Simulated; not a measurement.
Starting geometry of a relaxation of a model of amorphous Al₂₈O₄₃Na₂, as a machine-learned potential (CHGNet) left it. It is a model cell: composition and starting density were chosen by hand, and all elements were melted together.

```
Al28Na2O43
1.0
    9.30586     0.00000     0.00000
    0.00000     9.30586     0.00000
    0.00000     0.00000     9.30586
Al O Na
28 43 2
Direct
  0.87901   0.44627   0.32897
  0.82167   0.16900   0.49505
  0.08763   0.63264   0.60667
  0.38018   0.96448   0.09914
  0.52903   0.35558   0.38045
  0.87957   0.83529   0.49090
  0.68932   0.67395   0.12553
  0.31981   0.08492   0.37064
  0.57408   0.91081   0.37564
  0.60969   0.70770   0.63253
  0.17873   0.77170   0.91036
  0.31737   0.60060   0.43637
  0.13291   0.32106   0.38846
  0.18456   0.10526   0.86980
  0.78840   0.20590   0.88905
  0.30503   0.18757   0.62827
  0.94147   0.95509   0.75232
  0.68514   0.39293   0.04962
  0.63823   0.11572   0.17460
  0.87801   0.60753   0.86623
  0.35395   0.84064   0.64806
  0.35937   0.29396   0.10874
  0.81346   0.46048   0.60641
  0.65168   0.89392   0.89398
  0.01841   0.33625   0.78931
  0.13841   0.81539   0.31276
  0.13333   0.54236   0.11532
  0.41257   0.62674   0.14488
  0.08284   0.93410   0.88622
  0.04877   0.43497   0.23679
  0.22260   0.96532   0.23885
  0.44123   0.65595   0.57156
  0.44307   0.24069   0.50629
  0.61527   0.29454   0.89487
  0.90443   0.01417   0.57116
  0.76740   0.51627   0.19544
  0.71890   0.58022   0.71957
  0.23165   0.66017   0.24064
  0.85478   0.28003   0.67372
  0.95441   0.83737   0.31889
  0.23116   0.71060   0.74209
  0.44203   0.51427   0.31938
  0.85747   0.42753   0.93563
  0.47266   0.04163   0.25565
  0.77953   0.01708   0.83112
  0.41432   0.93641   0.48607
  0.91246   0.57037   0.47780
  0.78456   0.20256   0.09022
  0.29999   0.02172   0.73019
  0.70682   0.37518   0.45613
  0.99862   0.18002   0.89316
  0.69176   0.80497   0.49260
  0.29697   0.46617   0.04917
  0.70929   0.06918   0.36029
  0.94663   0.77422   0.67474
  0.20955   0.28389   0.76548
  0.56947   0.98862   0.03132
  0.99788   0.51425   0.73015
  0.30912   0.13140   0.01315
  0.33505   0.78914   0.02304
  0.55845   0.76758   0.23032
  0.53653   0.83144   0.75726
  0.54508   0.29532   0.18634
  0.55984   0.56104   0.03597
  0.18028   0.15341   0.49039
  0.27044   0.25606   0.26873
  0.04911   0.65027   0.98377
  0.94413   0.26700   0.38922
  0.76898   0.75073   0.96622
  0.18927   0.75452   0.48687
  0.19015   0.47366   0.50481
  0.44906   0.46652   0.81732
  0.98874   0.09579   0.17574
```

Level of theory: PBE, scalar-relativistic without spin-orbit coupling (plane waves to 420 eV, PAW). Sampling: the zone centre alone; Fermi-Dirac width 0.02 eV; no spin polarisation. The cell may change its shape at fixed volume.

Cut-offs for bonds: Al-Al 2.66 Å, Al-O 2.26 Å, Al-Na 3.16 Å, O-O 1.58 Å, O-Na 2.78 Å, Na-Na 3.65 Å. Two cations that share two anions don't count as bonded, nor two that share one unless they lie closer than Al-Al 2.59 Å, Al-Na 3.07 Å, Na-Na 3.55 Å.

Task: What does the relaxation do?

Result: The energy falls by 24 meV/atom in 16 steps, and the largest force component goes from 0.29 to 0.008 eV/Å. Self-consistency was reached. Stress components of up to 1.0 GPa stay. Mean coordination at one set of cut-offs (metal atoms count anions alone where O, N, F or Cl are present): Al 4.79 to 4.75, O 3.30 to 3.21, Na 4.00 to 2.50.

Task: Which 6 atoms move most, and how (Å, apart from the cell's own change and a common shift)?

Result: 
```json
[
 {"atom": "O43", "dx": "0.39", "dy": "-0.20", "dz": "-0.17"},
 {"atom": "O51", "dx": "0.05", "dy": "-0.17", "dz": "-0.38"},
 {"atom": "O50", "dx": "0.00", "dy": "0.32", "dz": "-0.23"},
 {"atom": "Al18", "dx": "-0.34", "dy": "-0.08", "dz": "0.16"},
 {"atom": "O33", "dx": "0.07", "dy": "0.25", "dz": "0.20"},
 {"atom": "Al2", "dx": "0.28", "dy": "-0.12", "dz": "-0.07"}
]
```
